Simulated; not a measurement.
**Mg2Sn: isotropic strain −1.50 %**

Consider Mg2Sn (space group Fm-3m, No. 225; a = 6.747 Å; relaxed with 0.1 eV smearing).

Perturbation: every lattice vector is shortened by 1.50 %, atoms relaxed at fixed cell.

Method: PBEsol (plane waves to 420 eV, PAW, no SOC). Γ-centred 15×15×15 mesh, Fermi–Dirac width 0.1 eV.

| quantity | base | changed | shift |
|---|---|---|---|
| volume per atom | 25.60 Å³ | 24.46 Å³ | -1.135 Å³ |
| space group | Fm-3m (No. 225) | Fm-3m (No. 225) | – |
| shortest interatomic distance | 2.922 Å | 2.878 Å | -0.044 Å |
| energy relative to the base (free energy F) | 0 meV/atom | +7.3 meV/atom | +7.3 meV/atom |
| pressure | 0.0 GPa | 2.2 GPa | +2.2 GPa |
| band gap | zero | zero | – |

Cost of the whole job for the changed cell (relaxation, final SCF and bands): about 21 core-seconds (a rough figure).

Whether these cells are dynamically stable was not tested.

The program is an electronic-structure code.
